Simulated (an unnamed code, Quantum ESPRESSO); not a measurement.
An unnamed-code input for a self-consistent single point of SrZn2 (P1, 6 atoms in the cell) (DFT, PBEsol, plane waves, PAW files made with PBE):

Unnamed-code input:
```yaml
crystal:
  lattice:
    - [-2.376075, 3.874412, 3.839951]
    - [2.376075, -3.874412, 3.839951]
    - [2.376075, 3.874412, -3.839951]
  atoms:
    - { symbol: Sr, position: [0.298864, 0.039798, 0.251148] }
    - { symbol: Sr, position: [0.690688, 0.942524, 0.745362] }
    - { symbol: Zn, position: [0.739872, 0.674154, 0.073580] }
    - { symbol: Zn, position: [0.269020, 0.349666, 0.942354] }
    - { symbol: Zn, position: [0.090814, 0.642801, 0.410660] }
    - { symbol: Zn, position: [0.910742, 0.351057, 0.576896] }
kpoints:
  mp_grid: { grid: [4, 4, 4] }
hamiltonian:
  xc: pbesol
  pseudopotentials: { paw: { folder: ./paw }, kind: paw }
scf:
  occupations: { method: gaussian, width: 0.01 Ry }
output:
  forces: true
  eigenvalues: true
  stress: true
```

Q: Write the same calculation as an input for Quantum ESPRESSO.

A: This is the input that was run; spellings and numerical settings could be chosen otherwise.

```fortran
&CONTROL
    calculation = 'scf'
    prefix = 'run'
    outdir = './work'
    pseudo_dir = './'
    verbosity = 'high'
    tprnfor = .true.
    tstress = .true.
/
&SYSTEM
    ibrav = 0
    nat = 6
    ntyp = 2
    ecutwfc = 50
    ecutrho = 250
    occupations = 'smearing'
    smearing = 'gauss'
    degauss = 0.0099958
/
&ELECTRONS
    conv_thr = 1.0d-10
    mixing_beta = 0.7
/
ATOMIC_SPECIES
Sr    87.6200  sr_pbesol_v1.uspp.F.UPF
Zn    65.3800  zn_pbesol_v1.uspp.F.UPF
ATOMIC_POSITIONS {angstrom}
Sr   -0.018813762    1.976779244    0.336049472
Sr    2.369417238    1.912123057    3.409300495
Zn    0.018680702    0.539697843    5.147246958
Zn    2.430724725    3.338611816   -1.242869260
Zn    2.287321470   -0.547559025    1.240131375
Zn    0.040894627    4.403583065    2.629993960
K_POINTS {automatic}
4 4 4  0 0 0
CELL_PARAMETERS {angstrom}
  -2.376075000     3.874412000     3.839951000
   2.376075000    -3.874412000     3.839951000
   2.376075000     3.874412000    -3.839951000
```

Basis settings and potentials, where a program has them, do not carry over. This input uses DFT, PBEsol, plane waves, GBRV 1.5 ultrasoft (PBESOL) pseudopotentials. The width in Ry is rounded to four decimals.

The starting cell comes from a database of computed structures (which also holds hypothetical and non-ambient phases and stackings), without a prior relaxation at this level. Its lattice was rescaled by a random factor within 2.5 % of one. For this run, on top of that: atoms moved at random.
